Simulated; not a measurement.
H on the Se site (H_Se) in monolayer 1H MoSe2

Calculation: PBE, PAW (plane waves to 420 eV). Set-up: 48-site cell; 3×3×1 Γ-centred k-points; start: the Se site; finite-size errors of tenths of an eV.

Neighbours after relaxation, in Å: of the H atom: Mo 2.01, Mo 2.02, Mo 2.13, Se 2.63.

```
charge  moment (μB)  largest move off a lattice site (Å)
------  -----------  -----------------------------------
0               1.0                                 0.87
```

All states together cost very roughly 6 core-hours.
